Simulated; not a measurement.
**N on the (100) surface of silicon (p(2x2) alternately buckled dimers; a constructed slab, bottom: dihydride, held), one in a cell of 60 Å², started at the site 'top Si #2'**

The numbers are results of r2SCAN, at the PBE geometry and the start's symmetry (plane waves to 500 eV, PAW), not measurements.

Set-up: 41 atoms, 10.6 Å thick at the start with caps and adatoms under the adsorbate (thin: gaps and levels are the slab's own); mesh 3x3x1; 0.01 eV smearing; dipole correction on; single point; on the structure that PBE left under its start's symmetry; spin-polarised, ending with about 0.3 μB a cell, a value that depends on the mesh; orders that need a larger cell were not tried, no spin-orbit, no U, no dispersion correction. The slab shows no gap over 0.04 eV on its mesh. The program's check for a lower electronic state was not made. At the end it is bonded to 2 Si. In PBE it is, or lies within 0.03 eV of, the lowest of the starts that converged; the order may differ at this level.

The energy of the end state, in which the adsorbate broke or entered a bond of the host, against ½ N2(g) at the same level is -35 kJ/mol, the work function of the top face is 4.61 eV and the change of the step from the bottom to the top vacuum level, against the clean slab is 0.10 eV. The height of the binding atom over the mean of the host atoms within 0.3 Å of the top one comes out as 0.267 Å and the caution comes out as the clean host was not checked against rearrangement in a larger or rattled cell. The note comes out as in the relaxation the adsorbate left its starting site by 0.9 Å. The cost is about 12 core-minutes (a rough figure).

A negative adsorption energy means that the adsorbate is more stable on the surface than in its reference.
